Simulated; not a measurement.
A self-consistent single point of FeSb (P1, 4 atoms in the cell) with the unnamed code.

Method of the run: LDA (PW92), PAW files made with PBE (plane waves; the unnamed code).

The change in words: atoms moved at random. Reference geometry:
```
FeSb
1.0
    4.01481     0.00000     0.00000
   -2.00740     3.47693     0.00000
    0.00000     0.00000     5.01976
Fe Sb
2 2
Direct
  0.00000   0.00000   0.00000
  0.00000   0.00000   0.50000
  0.66667   0.33333   0.25000
  0.33333   0.66667   0.75000
```
Moments meant for the start (each program seeds them in its own way; μB, in the order of the atoms Fe Fe Sb Sb): 4.0 4.0 0.0 0.0.

Reference input (self-consistent single point, DFT, LDA (PW92), plane waves, PAW files made with PBE): kpoints.mp_grid.grid = 6 6 4; hamiltonian.xc = lda; hamiltonian.pseudopotentials = {kind: paw} (the program's default PAW files); magnetization.spin_polarized = true; scf.occupations.method = gaussian; scf.occupations.width = 0.136 eV. This run's input differs from it in these lines:

Unnamed-code input:
```diff
@@ -6,6 +6,6 @@
   atoms:
-    - { symbol: Fe, position: [0.000000, 0.000000, 0.000000], spin: 4.0 }
-    - { symbol: Fe, position: [0.000000, 0.000000, 0.500000], spin: 4.0 }
-    - { symbol: Sb, position: [0.666667, 0.333333, 0.250000] }
-    - { symbol: Sb, position: [0.333333, 0.666667, 0.750000] }
+    - { symbol: Fe, position: [0.000169, 0.006339, 0.000009], spin: 4.0 }
+    - { symbol: Fe, position: [-0.004673, -0.016497, 0.493887], spin: 4.0 }
+    - { symbol: Sb, position: [0.667948, 0.330144, 0.257376] }
+    - { symbol: Sb, position: [0.336556, 0.680014, 0.748729] }
 kpoints:
```

Output, abridged:

```
SCF iter   1: F=—  HF=-21511.043739 eV  |F-HF|=—  |Δ(HF+E_count)|=         —  Δρ=1.35e-1 (↑1.35e-1 ↓1.18e-1)  dr2=1.35e0  dr2_m=1.01e1  M=3.380 μB ∫|m|=3.935 μB  β_m=0.30  ethr=2.14e-3  ⟨swp⟩=1.1  Hψ=34548  notcnv=0
Mixer restart at iter 1: flushing history
all-band conjugate gradients solve this SCF's bands
preconditioner: auto → Kerker (q_TF=auto, 2.673 Å⁻¹)
spin=Collinear: Kerker preconditioning applied to the charge; magnetization (m = ρ↑ − ρ↓) channel mixes plain (no charge-response kernel on spin).
   [... lines left out ...]
SCF iter  14: F=—  HF=-21511.769823 eV  |F-HF|=—  |Δ(HF+E_count)|=   1.49e-8  Δρ=7.89e-6 (↑2.80e-6 ↓7.89e-6)  dr2=7.45e-8  dr2_m=6.31e-9  M=2.676 μB ∫|m|=3.092 μB  β_m=0.97  ethr=1.56e-10  ⟨swp⟩=2.0  Hψ=7434  notcnv=0  defer=558
SCF iter  15: F=-21511.769823 eV  HF=-21511.769823 eV  |F-HF|=7.89e-8  |Δ(HF+E_count)|=   8.29e-9  Δρ=6.24e-6 (↑4.04e-6 ↓6.24e-6)  dr2=8.05e-8  dr2_m=1.14e-9  M=2.676 μB ∫|m|=3.092 μB  ethr=1.20e-10  ⟨swp⟩=8.9  Hψ=27854  notcnv=0
SCF 1 converged in 15 iterations: F = -21511.769823 eV  dr2 = 8.05e-8
Magnetization: 2.6763 μB (32.3382 up, 29.6618 down)
Absolute magnetization: 3.0935 μB (∫|ρ↑−ρ↓|, with the PAW one-centre terms)
Spin contamination: 0.0730 ħ² per cell (⟨S²⟩ above its minimum at these occupations)
Per-site moments (μB) at R_I (Å): [(1.477647915216784, 1.0232312699829424), (1.3217129194952657, 1.0232312699829424), (-0.04391571692773724, 1.0573249978357597), (-0.046473276074365216, 1.06510889622337)]
Free energy (F): -21511.769823 eV
Internal energy: -21511.722884 eV  (E = F + TS)
E sigma→0 (E₀):  -21511.746354 eV
Entropy (-TS):   -0.046939 eV (-11.735 meV/atom)
Fermi energy:    14.809368 eV
--- Forces (eV/Å), atoms counted from 1 ---
  atom   1  Fe     0.07494295    -0.04846671    -0.03542628
   [... lines left out ...]
  atom   4  Sb     0.13040635    -0.38512912     0.09145305
--- Stress (GPa, compression-positive) ---
       -7.693885      -0.430285       0.075883
       -0.430285      -8.962099       0.133746
        0.075883       0.133746      -8.951348
  P = ⅓ Tr σ = -8.5358 GPa (-85.358 kbar)
  The stress holds the Pulay correction. Without it, at fixed plane waves, as pw.x and ABINIT print it: P = -8.5955 GPa
```

The run converged in 15 iterations. Against the reference run the free energy rises by 8.6 meV/atom, the pressure goes from -8.79 to -8.54 GPa, the largest force goes from 0.000 to 0.540 eV/Å and the size of the net moment hardly changes (0.68 to 0.67 μB/atom).

The starting cell comes from a database of computed structures (which also holds hypothetical and non-ambient phases and stackings), without a prior relaxation at this level. For this run, on top of that: atoms moved at random. The magnetic order is the one reached from the typed start; others were not searched systematically. With a pressure of about -9 GPa the cell is away from its equilibrium volume at this level. The unnamed code's pressure includes its estimate of the finite-basis (Pulay) stress.

Cost on one core of a shared machine: roughly 70 s.
